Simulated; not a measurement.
Abridged output:

```
Relaxation: its limit of steps is 50 (relax.max_steps)
Pseudopotential: Ag, paw, valence charge 19
Crystal: 1 atoms, lattice volume = 17.840 Å³
Basis set: ecut = 420 eV, 335 PW (Γ), exchange–correlation on 48×40×40 points (8 copies of the dense FFT grid, shifted against one another)
Bands: 14, of which v1, the nominal top of the filled ones, is band 10 counted from 1 (9 counted from 0)
Symmetry: 8 space group operations
k-points: 2744 of 19683
Functional: x = pbe(κ = 0.804, μ = 0.2195149727645171), c = pbe(β = 0.06672455060314922)
SCF iter   1: F=—  HF=-7590.841815 eV  |F-HF|=—  |Δ(HF+E_count)|=         —  Δρ=6.66e-2  dr2=8.62e-1  ethr=3.10e-3  ⟨swp⟩=4.8  Hψ=192363  notcnv=0
SCF iter   2: F=—  HF=-7590.637679 eV  |F-HF|=—  |Δ(HF+E_count)|=   2.04e-1  Δρ=2.33e-2  dr2=1.08e-1  ethr=3.10e-3  ⟨swp⟩=2.5  Hψ=76978  notcnv=0  defer=344
SCF 1 converged in 7 iterations: F = -7590.611007 eV  dr2 = 6.48e-12
relax step   1: F+E_penalty+E_count = -7590.61100741 eV  Δ(F+E_penalty+E_count) = +0.000e0 eV  max|allowed force component| = 0.000e0 eV/Å  Δτ_max = 0.0000 Å  (7 SCF iters, accepted)
SCF converged after 7 iterations
Free energy (F): -7590.611007 eV
Internal energy: -7590.601931 eV  (E = F + TS)
E sigma→0 (E₀):  -7590.606469 eV
Entropy (-TS):   -0.009076 eV (-9.076 meV/atom)
Fermi energy:    16.284659 eV
--- Forces (eV/Å), atoms counted from 1 ---
  atom   1  Ag    -0.00000000     0.00000000    -0.00000000
--- Stress (GPa, compression-positive) ---
        0.041326       0.000000       0.000000
        0.000000       0.504022      -2.392997
        0.000000      -2.392997       0.504022
  P = ⅓ Tr σ = 0.3498 GPa (3.498 kbar)
--- Relaxed structure (1 steps of the walk, 1 accepted, 0 SCFs on fresh bases) ---
  atoms:
    - { symbol: Ag, position: [0.0, 0.0, 0.0] }
```

**Question.** What was computed, and what are the main results?

**Answer.** Ag, 1 atom in the cell, with DFT with PBE, PAW potentials and a 420 eV plane-wave cutoff, scalar-relativistic without spin-orbit coupling, earlier PAW set. The last SCF converged to F = -7590.611007 eV, or -7590.6110 eV per atom, at a pressure of 0.35 GPa. The total energy compares only with runs of the same code, potentials and settings.

The cells carry an imposed strain or load. No phonon test of stability was made. The cell was made from Ag in the fcc (Cu type) structure (space group Fm-3m, No. 225) by this change: tensor shear ε_yz = +2.87 %.

Keys are those of the program.
